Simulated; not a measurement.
We consider Co2Si (Pnma, No. 62), described by RPBE (plane waves, PAW).

Numerical settings: plane-wave cutoff 520 eV, 16×12×8 k mesh (along the axes of the cell as run), Fermi–Dirac smearing 0.05 eV, spin-polarised with parallel moments, scalar-relativistic PAW data made under PBE.

Cell (measured lattice):

```yaml
crystal:
  lattice:
    - [3.73800, 0.00000, 0.00000]
    - [0.00000, 4.91800, 0.00000]
    - [0.00000, 0.00000, 7.10900]
  atoms:
    - { symbol: Co, position: [0.25000, 0.53800, 0.78200] }
    - { symbol: Co, position: [0.25000, 0.03800, 0.71800] }
    - { symbol: Co, position: [0.75000, 0.46200, 0.21800] }
    - { symbol: Co, position: [0.75000, 0.96200, 0.28200] }
    - { symbol: Co, position: [0.25000, 0.17400, 0.06200] }
    - { symbol: Co, position: [0.25000, 0.67400, 0.43800] }
    - { symbol: Co, position: [0.75000, 0.82600, 0.93800] }
    - { symbol: Co, position: [0.75000, 0.32600, 0.56200] }
    - { symbol: Si, position: [0.25000, 0.70200, 0.11100] }
    - { symbol: Si, position: [0.25000, 0.20200, 0.38900] }
    - { symbol: Si, position: [0.75000, 0.29800, 0.88900] }
    - { symbol: Si, position: [0.75000, 0.79800, 0.61100] }
```

Give the computed magnetic moment (largest site, within a sphere).


- magnetic moment (largest site, within a sphere): 0.62 μB

The run finds no gap.

Note: the magnetic order was assumed, not searched for or taken from measurement; the run ended in a low-moment state that need not be the lowest; cell and atoms aren't relaxed at this level (largest force component 0.24 eV/Å).

The run started spin-polarised and ended ferromagnetic, with all Co moments parallel.

Moments are spin moments.
